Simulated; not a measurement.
The program is run on PtSb2 (Pa-3, 12 atoms in the cell), and the run fails. The aim is a self-consistent single point with DFT, PBEsol, plane waves, PAW files made with PBE.

Cell that was meant: a = 6.3041 Å, b = 6.3041 Å, c = 6.3041 Å, α = 90.00°, β = 90.00°, γ = 90.00°.

Part of the input:

Input:
```yaml
  xc: pbesol
  pseudopotentials: { paw: { folder: ./paw }, kind: paw }
scf:
  self_checks: low
output:
  forces: true
  eigenvalues: true
```

The program printed (abridged):

```
Error: YAML parse error: `scf.occupations.method` is required: fixed only where the cell keeps a band gap throughout the run, explicit beside scf.occupations.values (under evaluate: without them), else a smearing such as fermi_dirac (scf.occupations.width is optional; its entry in the input reference gives the default)
```

### Question
From the messages shown, name the fault and mend the input.

### Answer
The fault is no occupation method given. This program has no default for the filling of the bands. To fix it, state the occupation method. The program stopped before any SCF iteration.

An input that runs soundly differs in these lines (not the only fix; some lines may just follow from the change or write a value another way):
```diff
+  occupations: { method: gaussian, width: 0.02 eV }
```

With that input, the run converged in 7 iterations: free energy E − TS (on the zero of these files) -100811.9739 eV; pressure 10.88 GPa; largest force (vector length) 0.105 eV/Å (DFT, PBEsol, plane waves, PAW files made with PBE).

On the sound input: the starting cell has typed, rounded lattice constants, without a prior relaxation at this level. Its lattice was rescaled by a random factor within 2.5 % of one. Spin-orbit coupling is off. Spin polarisation is off. With a pressure of about 11 GPa the cell is away from its equilibrium volume at this level. The program's pressure includes its estimate of the finite-basis (Pulay) stress.
